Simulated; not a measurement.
GaP, element substitutions

Consider GaP in the zinc blende structure (space group F-43m, No. 216; a = 5.439 Å).

Each row replaces one element on all its sites; cell and atoms are relaxed.

All numbers come from DFT with PBEsol, PAW potentials and a 420 eV plane-wave cutoff, no spin-orbit coupling, earlier PAW set.

```csv
case,density,band gap,shortest interatomic distance
base,4.16 g/cm³,1.45 eV,4.451 bohr
Ga → B,3.01 g/cm³,1.11 eV,3.699 bohr
P → Fe,5.21 g/cm³,zero,4.443 bohr
Ga → Cu,4.66 g/cm³,zero,4.194 bohr
```

Other magnetic orders, which the real material may have, were not ruled out. Whether these cells are dynamically stable was not tested. As relaxed here, GaFe and CuP are hypothetical phases, not in the database extracts checked. Spin-polarised in the final run: GaFe; the other runs are not.
